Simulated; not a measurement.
A structure of fcc Nb, six planes-slab (6 atoms) off equilibrium:

```
CELL_PARAMETERS angstrom
      2.96000     0.00000     0.00000
     -1.48000     2.56344     0.00000
      0.00000     0.00000    30.08400
ATOMIC_POSITIONS crystal
  Nb 0.33333 0.66667 0.29916
  Nb 0.66667 0.33333 0.37949
  Nb 0.00000 0.00000 0.45983
  Nb 0.33333 0.66667 0.54017
  Nb 0.66667 0.33333 0.62051
  Nb 0.00000 0.00000 0.70084
```

Method: PBE+D3(BJ) (plane waves to 420 eV, PAW). Scalar-relativistic, without spin–orbit coupling; the runs are not spin-polarised. Its k-point mesh 18×18×1, Fermi–Dirac width 0.05 eV.

Problem. What forces act on the atoms (eV/Å, in the order given)?

Solution. 
```tsv
atom	Fx	Fy	Fz
Nb1	0.000	0.000	-0.043
Nb2	0.000	0.000	0.013
Nb3	0.000	0.000	-0.056
Nb4	0.000	0.000	0.056
Nb5	0.000	0.000	-0.013
Nb6	0.000	0.000	0.043
```
